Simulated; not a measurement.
The structure below was relaxed with PBE, scalar-relativistic without spin-orbit coupling.

Space group Pm-3m (No. 221); a = 3.161 Å, b = 3.161 Å, c = 3.161 Å, α = 90.00°, β = 90.00°, γ = 90.00°

| atom | site | symmetry | x | y | z |
|---|---|---|---|---|---|
| Al | 1a | m-3m | 0.0000 | 0.0000 | 0.0000 |
| B | 3c | 4/mm.m | 0.0000 | 0.5000 | 0.5000 |

**Question.** Write out a cell with all atoms.

**Answer.** 
```cif
data_AlB3
_chemical_formula_sum 'Al1 B3'
_space_group_name_H-M_alt 'P 1'
_space_group_IT_number 1
_cell_length_a 3.16068
_cell_length_b 3.16068
_cell_length_c 3.16068
_cell_angle_alpha 90.000
_cell_angle_beta 90.000
_cell_angle_gamma 90.000
loop_
_space_group_symop_operation_xyz
  'x, y, z'
loop_
_atom_site_label
_atom_site_type_symbol
_atom_site_fract_x
_atom_site_fract_y
_atom_site_fract_z
_atom_site_occupancy
Al1 Al 0.00000 0.00000 0.00000 1
B1 B 0.00000 0.50000 0.50000 1
B2 B 0.50000 0.00000 0.50000 1
B3 B 0.50000 0.50000 0.00000 1
```
This is the conventional cell.

Stability against distortions was not tested. The final runs are not spin-polarised. The cell was made from AlNi3 by this change: Ni → B; the result is a hypothetical phase, not in the database extracts checked.
